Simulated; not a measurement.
# What biaxial strain −4.62 %, plane normal [001], relaxed out of plane does to HgSe

Base system: HgSe in the zinc blende structure (space group F-43m, No. 216; a = 6.133 Å). Axes: x, y, z lie along the cube axes.

Modification: compressive biaxial strain of 4.62 % in the plane normal to [001], as in epitaxy on a mismatched substrate; the out-of-plane cell vector and the atoms relax.

Level of theory: PBEsol (PAW; 420 eV plane waves; without spin-orbit coupling). Settings: 9×9×9 k-points, 0.05 eV Fermi–Dirac smearing.

```csv
quantity,base,changed,shift
volume per atom,28.84 Å³,28.01 Å³,-0.83 Å³
space group,F-43m (No. 216),I-4m2 (No. 119),–
shortest interatomic distance,2.656 Å,2.638 Å,-0.018 Å
energy relative to the base (free energy F),0 meV/atom,+16 meV/atom,+16 meV/atom
"pressure (mean of the normal stresses, compression positive)",0.0 GPa,1.3 GPa,+1.3 GPa
band gap,zero,zero,–
out-of-plane strain (rough),–,+6.76 %,–
```

Final structure (turned so that z lies along the plane normal):

```
HgSe
1.0
    4.13654     0.00000     0.00000
    0.00000     4.13654     0.00000
    2.06827    -2.06827     3.27405
Se Hg
1 1
Direct
  0.75000   0.75000   0.50000
  0.00000   0.00000   0.00000
```

Cost of the whole job for the changed cell (relaxation, final SCF and bands): roughly 30 core-seconds.

A case with no gap was solved on a k-mesh chosen for an insulator, which is coarse for it. Without a gap, meshes like the base's 9×9×9 leave anisotropic stresses uncertain by several tenths of a GPa, and small strain energies with them. Spin-orbit coupling, missing from the scalar runs, can matter with Hg. No phonon test of stability was made. The final runs are not spin-polarised. The zero gap of unstrained HgSe is a property of the material: zinc blende HgSe is a semimetal with inverted bands, whose highest filled and lowest empty levels meet at Γ by symmetry.
